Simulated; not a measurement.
## GaCuSe2, pressure series

Consider GaCuSe2 in the chalcopyrite structure (space group I-42d, No. 122).

```xyz
8
Lattice="-2.8359 2.8359 5.6313 2.8359 -2.8359 5.6313 2.8359 2.8359 -5.6313" Properties=species:S:1:pos:R:3 pbc="T T T"
Cu     0.0000     2.8359     2.8156
Cu     0.0000     0.0000     0.0000
Ga     2.8359     0.0000     2.8156
Ga     0.0000     0.0000     5.6313
Se     1.4180     1.3828    -1.4078
Se     1.4180     1.4531     4.2234
Se     1.4531    -1.4180     7.0391
Se     1.3828     4.2539     1.4078
```

Cell and atoms are relaxed at each pressure.

Level of theory: PBE, PAW, 420 eV (spin-orbit coupling left out).

```
pressure (GPa)  volume per atom (Å³/atom)
--------------  -------------------------
0                                  22.645
1.8                                     ?
4.2                                21.316
9                                  20.211
18                                 18.740
30                                 17.392
```

### Question
Fit the third-order Birch–Murnaghan form P(V) = (3B₀/2)[(V₀/V)^(7/3) − (V₀/V)^(5/3)]·[1 + (3/4)(B₀′ − 4)((V₀/V)^(2/3) − 1)] (squares taken in P) to the rows shown and predict the withheld row.

### Answer
Least squares on the printed values gives V₀ = 22.641 Å³/atom, B₀ = 60.6 GPa, B₀′ = 4.7; this predicts 22.020 Å³/atom, and the run gives 22.017 Å³/atom, 0.003 lower.

Load acts through the strain it causes; cell and atoms are relaxed under it. No phonon test of stability was made. No other phases were tried under pressure. The final runs are not spin-polarised.
